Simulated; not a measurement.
**TaSe2 (1×1) on TiS2 (1×1), started at parallel, shifted by (1/3,2/3) (TiS2 octahedral (1T); TaSe2 trigonal-prismatic (1H); facing atoms over hollows or bridges; layers strained to one cell)**

Calculation: PBE+D3(BJ) (plane waves to 420 eV, PAW). No spin–orbit coupling; the runs are not spin-polarised. Its k-point mesh 15×15×1, Fermi–Dirac width 0.05 eV. A dipole correction is on.

| Property | Result |
|---|---|
| gap between facing atomic planes | 2.90 Å |
| step of the vacuum level across the stack (top less bottom) | -0.33 eV |
| in-plane strain of TaSe2 against the same sheet relaxed alone | -1.9 % |
| interaction energy of the frozen layers | -32.6 meV/Å² |
| interaction energy without the D3 term at this geometry | +4.6 meV/Å² |
| work functions of the lower and upper faces | 5.70 and 5.37 eV |

```yaml
crystal:
  lattice:
    - [3.37198, 0.00000, 0.00000]
    - [-1.68599, 2.92022, 0.00000]
    - [0.00000, 0.00000, 27.32000]
  atoms:
    - { symbol: S, position: [0.66667, 0.33333, 0.33275] }
    - { symbol: Ti, position: [0.00000, 0.00000, 0.38485] }
    - { symbol: S, position: [0.33333, 0.66667, 0.43736] }
    - { symbol: Se, position: [0.00000, 0.00000, 0.54369] }
    - { symbol: Ta, position: [0.66667, 0.33333, 0.60561] }
    - { symbol: Se, position: [0.00000, 0.00000, 0.66829] }
```
